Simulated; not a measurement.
## A computed series for CdS: thickness series

Start from CdS in the zinc blende structure (space group F-43m, No. 216).

```xyz
2
Lattice="0.0000 2.9635 2.9635 2.9635 0.0000 2.9635 2.9635 2.9635 0.0000" Properties=species:S:1:pos:R:3 pbc="T T T"
S      4.4453     4.4453     4.4453
Cd     0.0000     0.0000     0.0000
```

Cartesian axes are those of the cell as printed.

Free-standing slabs (2 atom(s) a layer) normal to [110] with 15 Å of vacuum; in-plane cell held at bulk.

Calculations: Kohn–Sham DFT with the PBE functional, run with PAW and 420 eV plane waves, spin-orbit coupling left out, earlier PAW set.

Notes on the quantities. layer's space group: with vacuum; excess energy per area of both faces: slab less bulk energy over the cell's area: twice a surface energy.

```tsv
case	layer's space group	band gap	excess energy per area of both faces	shortest interatomic distance	gap character
base	–	1.04 eV	–	2.567 Å	–
1 layer	Pmm2 (No. 25)	1.97 eV	–	2.322 Å	indirect, U → Γ
2 layers	Pmn2_1 (No. 31)	2.09 eV	0.57 J/m²	2.477 Å	direct at Γ
3 layers	Pmm2 (No. 25)	1.75 eV	0.76 J/m²	2.479 Å	direct at Γ
4 layers	Pmn2_1 (No. 31)	1.66 eV	0.69 J/m²	2.486 Å	direct at Γ
5 layers	Pmm2 (No. 25)	1.55 eV	0.71 J/m²	2.479 Å	direct at Γ
6 layers	Pmn2_1 (No. 31)	1.48 eV	0.70 J/m²	2.482 Å	direct at Γ
7 layers	Pmm2 (No. 25)	1.42 eV	0.71 J/m²	2.480 Å	direct at Γ
```

Slab and bulk use different k-meshes, which limits the precision of the excess energy. Whether these cells are dynamically stable was not tested. Labels are those of the standard path for the cell's own space group.
